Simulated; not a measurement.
Start from Li$_{2}$O$_{2}$ (space group P6_3/mmc, No. 194; with O–O pairs, as in a peroxide).

```yaml
crystal:
  lattice:
    - [3.12306, 0.00000, 0.00000]
    - [-1.56153, 2.70465, 0.00000]
    - [0.00000, 0.00000, 7.56467]
  atoms:
    - { symbol: Li, position: [0.00000, 0.00000, 0.00000] }
    - { symbol: Li, position: [0.00000, 0.00000, 0.50000] }
    - { symbol: Li, position: [0.33333, 0.66667, 0.25000] }
    - { symbol: Li, position: [0.66667, 0.33333, 0.75000] }
    - { symbol: O, position: [0.33333, 0.66667, 0.64933] }
    - { symbol: O, position: [0.66667, 0.33333, 0.35067] }
    - { symbol: O, position: [0.66667, 0.33333, 0.14933] }
    - { symbol: O, position: [0.33333, 0.66667, 0.85067] }
```

Levels (PAW): PBEsol (420 eV, without spin-orbit coupling); PBEsol+SOC (420 eV, spin-orbit coupling included).

The geometry is relaxed with PBEsol.

- PBEsol pressure = 0.00 GPa
- PBEsol band gap = 2.20 eV

What does PBEsol+SOC give at this geometry for the valence-band top at Γ, pressure and band gap?

The valence-band top at Γ (three highest Kramers pairs, from the VBM) comes out as 0.00, -0.03, -0.27 eV; the pressure is still 0.00 GPa; the band gap remains 2.20 eV.

Single points use the geometry relaxed with PBEsol. Differences between runs with and without spin-orbit coupling are approximate. Stability against distortions was not tested.
